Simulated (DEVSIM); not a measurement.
Structure: W/ZrO2/SiO2/p-Si capacitor, at 300 K.

| layer (left to right) | material | thickness (nm) | Na (cm⁻³) |
|---|---|---|---|
| 1 | ZrO2 | 21.0 | - |
| 2 | SiO2 | 0.670 | - |
| 3 | Si | 1000 | 3e17 |

Metal gate on the left, work function 4.6 eV. Fixed charge at the semiconductor interface 0 cm⁻² (in units of +e); no interface traps.

This is a model device: material constants are rounded textbook-type values typed into the input, and sizes, dopings and lifetimes were drawn at random. Values at 300 K; Nc and Nv go as T^1.5, mobilities as T to minus their exponent, the gap by Varshni's rule with the affinity fixed.

| parameter | ZrO2 | SiO2 | Si |
|---|---|---|---|
| gap (eV) | 5.7 | 9 | 1.124 |
| affinity (eV) | 2.6 | 0.9 | 4.05 |
| permittivity | 25 | 3.9 | 11.7 |
| Nc (cm⁻³) | - | - | 2.86e19 |
| Nv (cm⁻³) | - | - | 3.1e19 |
| Varshni α (eV/K) | - | - | 0.000473 |
| Varshni β (K) | - | - | 636 |

DEVSIM, 1D Poisson equation in equilibrium, Boltzmann statistics, complete ionisation; no quantum confinement or tunnelling. Metal contacts follow the ideal Schottky-Mott rule: no Fermi-level pinning, no interface dipoles.

Base results: threshold voltage (band bending 2φF) (V) 0.77; minimum of the low-frequency capacitance (μF/cm²) 0.154; flat-band voltage (V) -0.45.

Q: What follows from this one change: temperature 300 → 250 K?

A: threshold voltage (band bending 2φF) 0.77 → 0.81 V; minimum of the low-frequency capacitance 0.154 → 0.146 μF/cm²; flat-band voltage -0.45 → -0.49 V.

Q: What follows from this one change: interface trap density 0 → 1e+12 cm^-2 eV^-1?

A: threshold voltage (band bending 2φF) 0.77 → 0.85 V; minimum of the low-frequency capacitance 0.154 → 0.248 μF/cm²; flat-band voltage -0.45 → -0.53 V.

Q: What follows from this one change: fixed charge 0 → 2.46e+12 cm^-2?

A: threshold voltage (band bending 2φF) 0.77 → 0.32 V; minimum of the low-frequency capacitance little changed (0.153 μF/cm²); flat-band voltage -0.45 → -0.90 V.

Q: What follows from this one change: substrate doping 3e+17 → 1.5e+17 cm^-3?

A: threshold voltage (band bending 2φF) 0.77 → 0.65 V; minimum of the low-frequency capacitance 0.154 → 0.117 μF/cm²; flat-band voltage -0.45 → -0.44 V.
